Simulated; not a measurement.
MoTe2 (2H layers), cell Te48Mo24, begun in the crystal structure [in the run: it stayed crystalline; mean temperature 932 K (target 920 K); under uneven stress (diagonal components 1.6 GPa apart); cell edges -1, +1, +1 % from the start crystal's]; MD at a mean temperature of 932 K and a mean pressure of -0.1 GPa, 3.2 ps sampled (in preparation the cell's angles were held), k-points: Γ only, no spin polarisation or spin-orbit coupling.

Prepared at the same level. On the run's last frame a denser k-mesh moved the forces by 0.079 eV/Å rms, the static pressure by -0.28 GPa and the free energy by -15 meV/atom, which is about how far such values are converged. Warnings of the run: datasets by core, dispersion switch in reach, stress scf threshold loose, symmetry auto disabled.

**Question.** Predict the density; Mo-Te-Mo angle from PBE + D3(BJ), large-core Te.

**Answer.** 
The density is 7.69 g/cm³ and the Mo-Te-Mo angle is mean 80°, spread 5°, most frequent near 80°.
